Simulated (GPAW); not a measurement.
Band structure of a (001) slab of Na (cut from a parent of space group no. 229; 6 atoms in the cell).

```
Na
1.0
    4.14872     0.00000     0.00000
    0.00000     4.14872     0.00000
    0.00000     0.00000    26.52010
Na
6
Cartesian
  0.00000   0.00000  10.10400
  2.07436   2.07436   8.00000
  0.00000   0.00000  14.31210
  2.07436   2.07436  12.20810
  0.00000   0.00000  18.52010
  2.07436   2.07436  16.41610
```

Level of theory: PBE, GPAW PAW datasets PBE (gpaw-data 1.0.1) (plane waves; GPAW 25.7.0).

Settings: mode = pw; ecut = 850 eV; xc = PBE; kpts = 5 5 1; mesh shift (steps) = 0 0 0; occupations.name = methfessel-paxton; occupations.width = 0.272 eV; occupations.order = 0; nbands = -10; symmetry.symmorphic = false; symmetry.tolerance = 0.0005; maxiter = 100; bandpath_npoints = 40.

The starting cell comes from a database of computed structures (which also holds hypothetical and non-ambient phases and stackings), without a prior relaxation at this level. The slab is cut from that crystal, and its faces are unrelaxed. Its lattice was rescaled in the plane by a random factor within 2.5 % of one.

Levels in eV from the Fermi level, bands 19 to 25:
```tsv
point	19	20	21	22	23	24	25
M	0.92	0.92	1.39	1.39	1.42	1.42	1.92
Γ	-3.18	-2.66	-1.80	-0.74	0.37	1.42	2.24
X	-0.97	-0.97	-0.47	-0.47	0.37	0.37	1.41
```

Bands cross the Fermi level along this path, so the cell is metallic at this level.
